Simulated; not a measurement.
Base system: CuI in the zinc blende structure (space group F-43m, No. 216; a = 6.078 Å). Axes: x, y, z lie along the cube axes.

All numbers come from PBE, no spin-orbit coupling, earlier PAW set.

Perturbation: a pure shear with ε_xz = ε_zx = 0.0333, atoms relaxed at fixed cell.

Q: Predict the stress tensor and what it implies for the stiffness.

A: Stress of the strained cell less that of the base (GPa, compression positive):
```
   0.02    0.00   -1.47
   0.00    0.02    0.00
  -1.47    0.00    0.02
```

Then −Δσ/γ with γ = 2ε = 0.0666 gives secant stiffness values (nonlinear terms included at this strain): C55 ≈ 22 GPa.

As a check, the harmonic strain energy −½ V₀ Δσ:ε is 8.6 meV/atom; the computed energy rise is 8.5 meV/atom.

Whether these cells are dynamically stable was not tested. The final runs are not spin-polarised.
